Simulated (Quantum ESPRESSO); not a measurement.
```xyz
5
Lattice="4.1582 0.0000 0.0000 0.0000 4.1582 0.0000 0.0000 0.0000 4.1582" Properties=species:S:1:pos:R:3 pbc="T T T"
Lu     0.0000     0.0000     0.0500
B      2.0791     2.0791     2.0791
Rh     0.0000     2.0791     2.0791
Rh     2.0791     0.0000     2.0791
Rh     2.0791     2.0791     0.0000
```

Level of theory: PBEsol, SSSP 1.1.2 efficiency (PBE) pseudopotentials (plane waves; Quantum ESPRESSO 7.5).

The set-up and first iterations of a Quantum ESPRESSO log for LuBRh₃ (P4mm, 5 atoms in the cell):

```
     Message from routine iosys:
     BEWARE:  force calculation with tetrahedra (not recommanded)
     Message from routine iosys:
     BEWARE: stress calculation with tetrahedra (not recommanded)

     Message from routine setup:
     using ibrav=0 with symmetry is DISCOURAGED, use correct ibrav instead
     [opt_tetra]  Optimized tetrahedron method is used.
     G-vector sticks info
     --------------------
     sticks:   dense  smooth     PW     G-vecs:    dense   smooth      PW
     Sum        2361    1185    349                86407    30551    4945

     bravais-lattice index     =            0
     lattice parameter (alat)  =       7.8579  a.u.
     unit-cell volume          =     485.1973 (a.u.)^3
     number of atoms/cell      =            5
     number of atomic types    =            3
     number of electrons       =        79.00
     number of Kohn-Sham states=           48
     kinetic-energy cutoff     =      60.0000  Ry
   [... lines left out ...]
     Using radial grid of 1442 points,  6 beta functions with:

     atomic species   valence    mass     pseudopotential
     Lu               25.00   174.96680     Lu( 1.00)
     B                 3.00    10.81000     B ( 1.00)
     Rh               17.00   102.90550     Rh( 1.00)

      8 Sym. Ops. (no inversion) found

   Cartesian axes

     site n.     atom                  positions (alat units)
         1        Lu     tau(   1) = (   0.0000000   0.0000000   0.0120240  )
         2        B      tau(   2) = (   0.5000000   0.5000000   0.5000000  )
         3        Rh     tau(   3) = (   0.0000000   0.5000000   0.5000000  )
         4        Rh     tau(   4) = (   0.5000000   0.0000000   0.5000000  )
         5        Rh     tau(   5) = (   0.5000000   0.5000000   0.0000000  )

     number of k points=    40 (tetrahedron method)
                       cart. coord. in units 2pi/alat
        k(    1) = (   0.0000000   0.0000000   0.0000000), wk =   0.0092593
        k(    2) = (   0.0000000   0.0000000   0.1666667), wk =   0.0185185
        k(    3) = (   0.0000000   0.0000000   0.3333333), wk =   0.0185185
   [... 37 lines left out ...]

     Dense  grid:    86407 G-vectors     FFT dimensions: (  60,  60,  60)

     Smooth grid:    30551 G-vectors     FFT dimensions: (  40,  40,  40)

     Initial potential from superposition of free atoms

     starting charge      78.9946, renormalised to      79.0000
     Self-consistent Calculation

     iteration #  1     ecut=    60.00 Ry     beta= 0.70

     Threshold (ethr) on eigenvalues was too large:
     Diagonalizing with lowered threshold

     total energy              =   -1728.03807923 Ry
     estimated scf accuracy    <       0.37127235 Ry

     iteration #  2     ecut=    60.00 Ry     beta= 0.70

     total energy              =   -1728.02109169 Ry
     estimated scf accuracy    <       1.03391278 Ry

     iteration #  3     ecut=    60.00 Ry     beta= 0.70

     total energy              =   -1728.23556166 Ry
     estimated scf accuracy    <       0.04041268 Ry
```

Problem. Will this run converge, and how will it end?

Solution. The run ended unconverged after 100 iterations. It gives no final result for the task that was set. The log goes on:

```
   [... 95 blocks of this kind left out ...]

     iteration # 99     ecut=    60.00 Ry     beta= 0.70

     total energy              =   -1728.24254837 Ry
     estimated scf accuracy    <       0.00000020 Ry

     iteration #100     ecut=    60.00 Ry     beta= 0.70

     total energy              =   -1728.24254837 Ry
     estimated scf accuracy    <       0.00000020 Ry
     End of self-consistent calculation

     convergence NOT achieved after 100 iterations: stopping

   JOB DONE.
```

The starting cell comes from a database of computed structures (which also holds hypothetical and non-ambient phases and stackings), without a prior relaxation at this level. Its lattice was rescaled by up to half a per cent. One atom was moved a little off its site on purpose.

The run was DFT, PBEsol, plane waves, SSSP 1.1.2 efficiency (PBE) pseudopotentials. Main settings of its input:

| setting | value |
|---|---|
| ecutwfc | 60 Ry |
| ecutrho | 480 Ry |
| occupations | tetrahedra_opt |
| input_dft | pbesol |
| potentials | {Lu: Lu.GGA-PBE-paw-v1.0.UPF, B: b_pbe_v1.4.uspp.F.UPF, Rh: Rh_ONCV_PBE-1.0.oncvpsp.upf} |
| K_POINTS | automatic 6 6 6 0 0 0 |
| conv_thr | 1e-09 Ry |
